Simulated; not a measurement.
## H2O on the 1x1 (101) surface of anatase TiO2 (cut with top plane O), one in a 2x1 cell, started at the site 'top O #2'

Host crystal: anatase TiO2, with a band gap (PBE, scalar-relativistic without spin-orbit coupling).

All values below come from PBE with D3(BJ) dispersion (plane waves to 420 eV, PAW).

Model: 39-atom slab, 9.4 Å thick at the start under the adsorbate (thin: gaps and levels are the slab's own), 3x4x1 mesh, Fermi-Dirac 0.01 eV, dipole correction, 14 atoms held, the rest relaxed; no symmetry held; no spin, no spin-orbit, no U. At the end it is bonded to Ti. In D3-corrected PBE it is, or lies within 0.03 eV of, the lowest of the starts that converged.

```
Property                                                                                                                                         Result
--------------------------------------------------------------------------------------  ---------------------------------------------------------------
adsorption energy against H2O(g)                                                                                                               -0.81 eV
gap of the slab on its k-mesh                                                                                                                   2.48 eV
highest filled level below the top vacuum level                                                                                                 6.93 eV
change of the step from the bottom to the top vacuum level, against the clean slab                                                             -0.53 eV
energy released by relaxation                                                                                                                   3.39 eV
height of the binding atom over the mean of the host atoms within 0.3 Å of the top one                                                         125.0 pm
nearest host atoms of the binding atom                                                                           Ti at 2.34 Å, O at 2.79 Å, O at 2.81 Å
largest move of a host atom                                                                                                                      0.16 Å
note                                                                                    in the relaxation the adsorbate left its starting site by 2.0 Å
cost                                                                                                                     around 90 core-minutes (rough)
```

A negative adsorption energy means that the adsorbate is more stable on the surface than in its reference.
